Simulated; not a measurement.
**ZrO2, response to strain**

Base system: ZrO2 in the fluorite structure (space group Fm-3m, No. 225; a = 5.116 Å). Axes: x, y, z lie along the cube axes.

Strains are applied to the cell and any free atomic positions relax; under biaxial strain the out-of-plane vector relaxes too.

The values are results of Kohn–Sham DFT with the PBE functional, run with PAW and 420 eV plane waves, no spin-orbit coupling, not measurements.

Candidates:
(a) isotropic strain +1.19 %
(b) tensor shear ε_yz = −2.16 %
(c) biaxial strain +1.56 %, plane normal [110], relaxed out of plane
(d) biaxial strain +3.19 %, plane normal [111], relaxed out of plane

For the base:

The band gap comes out as 3.32 eV.

Task: Order them by band gap, highest first.

Result: (b) tensor shear ε_yz = −2.16 % (3.31 eV), (d) biaxial strain +3.19 %, plane normal [111], relaxed out of plane (3.27 eV), (a) isotropic strain +1.19 % (3.22 eV), (c) biaxial strain +1.56 %, plane normal [110], relaxed out of plane (3.15 eV)

A biaxial case was relaxed in a doubled cell and then solved in the primitive one. Stability against distortions was not tested. This is not the structure that ZrO2 has at room temperature and ambient pressure.
